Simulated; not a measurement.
A 65-atom cell of Be interstitial in zinc-blende AlN, charge +2, off equilibrium (a step of a relaxation). Level of theory: PBE, PAW (plane waves to 420 eV). 2×2×2 shifted k-points, no spin polarisation. The relaxation began from host sites, with small random moves. Other starts of this defect can end lower.

```
65
Lattice="8.806 0.000 0.000 0.000 0.000 -8.806 0.000 8.806 0.000" Properties=species:S:1:pos:R:3 pbc="T T T"
Al     0.014    -0.019     0.032
Al    -0.122     2.222    -2.181
Al     2.201     2.165     0.117
Al     2.230    -0.067    -2.187
N      1.160     3.251    -1.185
N      1.190     1.164    -3.239
N      3.254     1.150    -1.181
N      3.276     3.249    -3.249
Al     0.024     4.381     0.008
Al    -0.004     6.607    -2.201
Al     2.207     6.599     0.017
Al     2.178     4.478    -2.170
N      1.071     7.701    -1.071
N      1.069     5.532    -3.323
N      3.316     5.513    -1.048
N      3.340     7.694    -3.328
Al     0.015    -0.018    -4.407
Al    -0.009     2.208    -6.594
Al     2.169     2.176    -4.513
Al     2.208    -0.015    -6.591
N      1.063     3.303    -5.513
N      1.077     1.060    -7.716
N      3.297     1.075    -5.540
N      3.307     3.312    -7.665
Al    -0.030     4.409    -4.431
Al    -0.004     6.597    -6.604
Al     2.203     6.601    -4.412
Al     2.215     4.409    -6.612
N      1.093     7.721    -5.490
N      1.099     5.492    -7.712
N      3.304     5.486    -5.484
N      3.303     7.703    -7.710
Al     4.417     0.021     0.004
Al     4.519     2.197    -2.207
Al     6.604     2.198     0.012
Al     6.608    -0.016    -2.206
N      5.521     3.326    -1.066
N      5.515     1.056    -3.341
N      7.663     1.103    -1.069
N      7.661     3.303    -3.329
Al     4.418     4.439    -0.013
Al     4.420     6.611    -2.202
Al     6.616     6.601    -0.002
Al     6.599     4.419    -2.200
N      5.498     7.717    -1.099
N      5.496     5.489    -3.296
N      7.710     5.499    -1.110
N      7.720     7.712    -3.305
Al     4.432    -0.025    -4.376
Al     4.410     2.203    -6.605
Al     6.609     2.203    -4.413
Al     6.604    -0.004    -6.604
N      5.493     3.296    -5.492
N      5.490     1.100    -7.719
N      7.713     1.092    -5.496
N      7.717     3.304    -7.716
Al     4.357     4.377    -4.394
Al     4.403     6.604    -6.598
Al     6.607     6.598    -4.403
Al     6.596     4.401    -6.607
N      5.511     7.692    -5.513
N      5.513     5.508    -7.699
N      7.694     5.507    -5.512
N      7.700     7.702    -7.698
Be     2.213     2.247    -2.227
```

**Question.** Which atoms (counted from 1) feel the largest forces, and how much energy is released by the end of this relaxation?

**Answer.** 
```tsv
atom	Fx	Fy	Fz	size (eV/Å)
Al12	0.43	2.42	-0.60	2.53
Al4	-0.42	-2.00	-0.21	2.05
N8	-1.40	-0.84	0.82	1.83
Al19	0.53	0.16	-1.28	1.39
Al34	1.35	-0.01	0.05	1.35
Al49	-0.26	-0.04	-1.26	1.29
```
Relaxation lowers the energy by 0.70 eV.
